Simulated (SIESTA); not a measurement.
SIESTA run on PbS (P1, 2 atoms in the cell): self-consistent single point.

Level of theory: GGA revPBE, numerical atomic orbitals DZP, PseudoDojo PBE standard norm-conserving potentials (rewritten from UPF to PSML) in SIESTA 5.4.2.

The change in words: lattice scaled by 0.97. Reference geometry:
```yaml
crystal:
  lattice:
    - [0.00000, 2.97000, 2.97000]
    - [2.97000, 0.00000, 2.97000]
    - [2.97000, 2.97000, 0.00000]
  atoms:
    - { symbol: Pb, position: [0.00302, 0.99543, 0.00518] }
    - { symbol: S, position: [0.49698, 0.50457, 0.49482] }
```

Reference input (self-consistent single point, DFT, GGA revPBE, numerical atomic orbitals DZP, PseudoDojo PBE standard norm-conserving potentials (rewritten from UPF to PSML)): XC.functional = GGA; XC.authors = revPBE; potentials = PseudoDojo PBE standard; PAO.BasisSize = DZP; PAO.EnergyShift = 0.01 Ry; MeshCutoff = 350 Ry; kgrid.MonkhorstPack = 8 8 8; OccupationFunction = MP; OccupationMPOrder = 0; ElectronicTemperature = 116.05 K; MaxSCFIterations = 150; SCF.Mixer.Method = Pulay. This run's input differs from it in these lines:

```diff
@@ -12,5 +12,5 @@
 %block LatticeVectors
-     0.000000000    2.970000000    2.970000000
-     2.970000000    0.000000000    2.970000000
-     2.970000000    2.970000000    0.000000000
+     0.000000000    2.880900000    2.880900000
+     2.880900000    0.000000000    2.880900000
+     2.880900000    2.880900000    0.000000000
 %endblock LatticeVectors
@@ -18,4 +18,4 @@
 %block AtomicCoordinatesAndAtomicSpecies
-     0.001796850    0.024356970   -0.004597560  1
-     2.968203150    2.945643030    2.974597560  2
+     0.001742945    0.023626261   -0.004459633  1
+     2.879157055    2.857273739    2.885359633  2
 %endblock AtomicCoordinatesAndAtomicSpecies
```

Log, with long lists cut:

```
        iscf     Eharris(eV)        E_KS(eV)     FreeEng(eV)     dDmax    Ef(eV) dHmax(eV)
   scf:    1    -2202.291822    -2201.253703    -2201.253703  0.635283 -3.050098  3.642106
   scf:    2    -2201.664416    -2201.467148    -2201.467148  0.017795 -3.123519  2.982027
   scf:    3    -2201.896667    -2201.773213    -2201.773213  0.060683 -2.981795  0.701254
   scf:    4    -2201.765169    -2201.776926    -2201.776926  0.030110 -3.122030  0.462385
   scf:    5    -2201.787727    -2201.786477    -2201.786477  0.013747 -3.102516  0.078031
   [... 2 lines left out ...]
   scf:    8    -2201.786846    -2201.786838    -2201.786838  0.000703 -3.102355  0.002243
   scf:    9    -2201.786839    -2201.786839    -2201.786839  0.000124 -3.104253  0.001422
   scf:   10    -2201.786839    -2201.786839    -2201.786839  0.000061 -3.103381  0.000107
   scf:   11    -2201.786839    -2201.786839    -2201.786839  0.000002 -3.103389  0.000097
SCF Convergence by DM+H criterion
max |DM_out - DM_in|         :     0.0000017424
max |H_out - H_in|      (eV) :     0.0000968964
SCF cycle converged after 11 iterations

Using DM_out to compute the final energy and forces

siesta: E_KS(eV) =            -2201.7868

siesta: E_KS - E_eggbox =     -2201.7868

siesta: Atomic forces (eV/Ang):
     1   -0.007731   -0.110403    0.019810
     2    0.007725    0.111049   -0.020072
   Tot   -0.000006    0.000646   -0.000262
   Max    0.111049
   Res    0.065109    sqrt( Sum f_i^2 / 3N )
   Max    0.111049    constrained

Stress tensor Voigt[x,y,z,yz,xz,xy] (kbar):     -106.10     -107.77     -106.15       -0.06       -0.07       -0.07
(Free)E + p*V (eV/cell)    -2198.6030
Target enthalpy (eV/cell)    -2201.7868

siesta: Program's energy decomposition (eV):
siesta: FreeEng =     -2201.786839

   [... lines left out ...]
siesta:    -0.066222   -0.000041   -0.000045
siesta:    -0.000041   -0.067266   -0.000040
siesta:    -0.000045   -0.000040   -0.066252

siesta: Cell volume =         47.820548 Ang**3

siesta: Pressure (static):
siesta:                Solid            Molecule  Units
siesta:           0.00072515          0.00070401  Ry/Bohr**3
siesta:           0.06657976          0.06463940  eV/Ang**3
siesta:         106.67252805        103.56372882  kBar
```

The run converged in 11 iterations. Against the reference run the free energy rises by 94.3 meV/atom, the pressure goes from 3.12 to 10.67 GPa, the largest force goes from 0.054 to 0.113 eV/Å and the gap on the mesh goes from 0.578 to 0.229 eV.

The starting cell has typed, rounded lattice constants, without a prior relaxation at this level. Its atoms were displaced at random from the sites of space group no. 225. For this run, on top of that: lattice scaled by 0.97. Spin-orbit coupling is off. Values carry the incompleteness of an atom-centred basis.
